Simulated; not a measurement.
Start from CdI$_{2}$ in the CdI2 type structure (space group P-3m1, No. 164; a = 4.242 Å, c = 6.822 Å; layered, stacked along the Cartesian z axis). Axes: x lies along a and z along c of the hexagonal cell.

Computed with PBE-D3(BJ) (plane waves to 420 eV, PAW, without spin-orbit coupling).

Perturbation: uniaxial strain ε_zz = +2.00 %, all other strain components held at zero; the atoms relax in the strained cell.

Predict the stress tensor and what it implies for the stiffness.

Stress of the strained cell less that of the base (GPa, compression positive):
```
  -0.15    0.00    0.00
   0.00   -0.15    0.00
   0.00    0.00   -0.38
```

Then −Δσ_ii/ε with ε = 0.0200 gives secant stiffness values (nonlinear terms included at this strain): C33 ≈ 19 GPa.

No phonon test of stability was made.

The program is an electronic-structure code.
